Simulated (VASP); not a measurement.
PbS: energy against volume

PbS (rock salt, Fm-3m, 25.672 Å³/atom and stress up to 0.07 GPa in the relaxed cell, cube axes along x, y and z) under an equal strain ε along all three axes. PBEsol in VASP (plane waves, PAW), 480 eV, 10×10×10 Γ-centred mesh, Gaussian smearing 0.05 eV; ions are relaxed, or left where forces stay under 0.02 eV/Å, within the symmetry of each cell.

Here V stands for volume and E for E less E0.

| volume (Å³/atom) | E less E0 (meV/atom) | pressure (GPa) |
|---|---|---|
| 24.162 | 19.69 | 4.15 |
| 24.534 | 11.24 | 3.04 |
| 24.909 | 5.17 | 2.00 |
| 25.289 | 1.44 | 1.01 |
| 25.672 | 0.00 | 0.07 |
| 26.059 | 0.76 | -0.81 |
| 26.450 | 3.59 | -1.63 |
| 26.844 | 8.40 | -2.39 |
| 27.243 | 15.09 | -3.10 |
| 28.052 | ? | ? |

Taking the third-order Birch-Murnaghan form, a cubic in V^(-2/3) for E over the 9 complete rows: With u = V^(-2/3) - 0.1150, the rows have u = 0.0046496, 0.0034371, 0.0022454, 0.0010679, -0.0000894, -0.0012299, -0.0023539, -0.0034588, -0.0045506. Least squares gives E = 0.058 + 438.1·u + 818963·u² - 890904·u³. Residuals (row less fit): -0.020, 0.037, 0.009, -0.019, -0.025, 0.000, 0.014, 0.023, -0.017; standard error 0.028 (degrees of freedom: 5). Its minimum lies at u = -0.0002674, so V0 = (0.1147326)^(-3/2) = 25.73. There d²E/du² = 1639000, so B0 = (4/9) × 25.73^(-7/3) × 1639000 × 0.160218 = 59.7 GPa (the last factor turns the table's units into GPa).

Q: Estimate the missing E (V = 28.052); what did the run itself give?

A: u = -0.0066845, so E = 0.058 + 438.1 × (-0.0066845) + 818963 × (-0.0066845)² - 890904 × (-0.0066845)³ = 33.989 meV/atom. The calculation gives 33.72 meV/atom, 0.269 meV/atom below the prediction (0.8 % of the range of E in the table). The row lies outside the fitted rows, so this is an extrapolation. From the scatter of the fitted rows alone, a prediction at this place has a standard error of 0.113 meV/atom, so the miss is 2.4 times that.

This level leaves no gap over 0.05 eV at strain -1.50 %. Spin-orbit coupling is left out, which can shift these values for the heavy elements here. Other structures, which can take over under pressure, weren't tried. The same form fitted to the pressure column gives B0' = 3.8. Rows are the converged runs of the series near zero and its far end; series whose fitted rows scatter by over a few per cent of the range, as at a crossing or softening among them, aren't shown in this form.
